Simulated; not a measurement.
Here is the system:

```yaml
crystal:
  lattice:
    - [3.73579, 0.00000, 0.00000]
    - [-1.86789, 3.23529, 0.00000]
    - [0.00000, 0.00000, 6.01230]
  atoms:
    - { symbol: Na, position: [0.33333, 0.66667, 0.25000] }
    - { symbol: Na, position: [0.66667, 0.33333, 0.75000] }
```

Computed with PBEsol, DFPT electron-phonon coupling, linearised Boltzmann equation (plane waves, PAW, scalar-relativistic). Cell: relaxed with this functional, without spin-orbit coupling.

Question: What phonon-limited resistivity does this give at 273 K?

Answer: 3.2 (x), 3.2 (y), 3.1 (z) μΩ·cm.

Question: How long is the mean free path there?

Answer: 44 nm, weighted by the current that each state carries. Wires not much wider than this gain resistivity from their walls.

A metal at this level (no band gap). Only scattering by harmonic phonons is included (no impurities, grain boundaries, electron-electron scattering or thermal expansion). Spin-orbit coupling is left out. Halving the electron mesh (28x28x16) moves the resistivity by up to 9 % at 273 K, the mean free path by up to 3 %. Smearing 0.20 eV; phonons on a 4x4x3 q mesh, which this run doesn't test.

Na (P6_3/mmc) is not the form stable at room temperature and pressure; it is a metastable, high-pressure, high- or low-temperature or hypothetical form.
